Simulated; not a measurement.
Time series of an NVE run of Ru (hcp), cell Ru48, started from the crystal, held near 7 GPa [in the run: it stayed crystalline; density 12.40 g/cm³; under uneven stress (diagonal components 0.8 GPa apart); the single k-point used, (¼, ¼, ¼), also leaves false shear stresses of up to 1.3 GPa, which hcp symmetry forbids]. Calculation: PBE (plane waves, PAW). Free energies are counted from the first row's. On the run's last frame a denser k-mesh moved the forces by 0.092 eV/Å rms, the static pressure by 0.43 GPa and the free energy by 12 meV/atom, which is about how far such values are converged.

```
t (fs)  F − F0 (eV)  E_kin (eV)  P (GPa)
------  -----------  ----------  -------
0.0           0.000       1.747     7.14
192.0        -0.481       2.224     6.80
384.0        -0.270       2.015     6.99
576.0        -0.118       1.864     7.10
768.0        -0.323       2.067     6.93
960.0        -0.199       1.944     6.91
1152.0       -0.155       1.901     7.03
1344.0        0.067       1.679     7.10
1536.0        0.129       1.618     7.21
1728.0       -0.353       2.097     6.86
1920.0       -0.047       1.792     7.11
2112.0        0.094       1.652     7.23
2304.0       -0.308       2.053     6.87
2496.0       -0.166       1.911     6.96
2688.0        0.162       1.585     7.37
2880.0       -0.237       1.982     6.95
3072.0       -0.102       1.847     7.03
3264.0       -0.045       1.791     7.07
3456.0        0.125       1.621     7.25
3648.0        0.024       1.722     7.13
3840.0       -0.267       2.012     7.01
4032.0       -0.282       2.027     6.97
4224.0       -0.162       1.907     7.07
4416.0       -0.065       1.810     7.11
4608.0       -0.089       1.833     7.06
4800.0       -0.063       1.809     7.12
4992.0        0.014       1.731     7.15
5184.0        0.017       1.729     7.20
5376.0       -0.089       1.835     7.08
5568.0       -0.177       1.922     6.99
5760.0        0.083       1.663     7.26
5952.0       -0.436       2.179     6.85
6144.0       -0.309       2.053     6.96
6336.0       -0.124       1.870     7.08
6528.0       -0.031       1.777     7.15
```

**Question.** Estimate the mean temperature and pressure of the run and judge its energy conservation.

**Answer.** With 3N − 3 = 141 degrees of freedom, T = 2⟨E_kin⟩/((3N − 3)k_B) = 302 K over all steps; mean pressure 7.09 GPa; F + E_kin drifts by 0.00 meV/atom per ps, negligible against the kinetic energy of 38 meV/atom.
